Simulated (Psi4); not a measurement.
Psi4 1.11, PBE/def2-svp: Al2(mu-Me)2(Cl)4 ([CH3][Al]([Cl])[Cl].[CH3][Al]([Cl])[Cl]), 14 atoms. The geometry is a generated start, not checked to be a minimum at this level.

- task = energy
- method = pbe
- basis = def2-svp
- memory = 3 GB
- maxiter = 100
- keys of the molecule block = symmetry c1
- scf_type = df (default)
- e_convergence = 1e-06 (default)
- d_convergence = 1e-06 (default)
- dft_radial_points = 75 (default)
- dft_spherical_points = 302 (default)
- basis functions = 166
- grid points = 293542

```xyz
14

Al     1.2824    -0.0025     0.0218
Al    -1.2787     0.0034     0.0248
C      0.0018     1.8013    -0.0173
H      0.9754     2.2528     0.2547
H     -0.6994     2.2895     0.6775
H     -0.2212     2.1979    -1.0149
Cl     2.2781     0.0128     1.7904
Cl     2.2044     0.0253    -1.7832
C     -0.0026    -1.8022     0.0097
H     -0.9952    -2.2387     0.2340
H      0.6526    -2.2809     0.7524
H      0.2685    -2.2205    -0.9668
Cl    -2.2658    -0.0013     1.7990
Cl    -2.2003    -0.0370    -1.7820
```

With the defaults (diis = true, scf_initial_accelerator = adiis, damping_percentage = 0, diis_start = 1, level_shift = 0, level_shift_cutoff = 0.01, guess = auto, which took SAD, diis_max_vecs = 10) it converges in 8 SCF iterations. One run each on 2 threads, with these changes:
- level_shift = 0.5, level_shift_cutoff = 0.001
- diis_max_vecs = 20
- diis_start = 4
- diis = false, scf_initial_accelerator = none, damping_percentage = 60
- guess = sadno
- guess = modhuckel
- diis_max_vecs = 6
- guess = gwh
- scf_initial_accelerator = ediis

Which runs fail or end elsewhere than the default run?

No convergence: diis = false, scf_initial_accelerator = none, damping_percentage = 60 (the run ends without SCF convergence in 100 iterations). The rest reach the solution of the defaults.

```tsv
setting	SCF iterations	end
the defaults	8	same solution
scf_initial_accelerator = ediis	8	same solution
level_shift = 0.5, level_shift_cutoff = 0.001	8	same solution
diis_max_vecs = 20	8	same solution
guess = sadno	9	same solution
diis_max_vecs = 6	9	same solution
guess = modhuckel	10	same solution
diis_start = 4	15	same solution
guess = gwh	16	same solution
diis = false, scf_initial_accelerator = none, damping_percentage = 60	100	no convergence
```
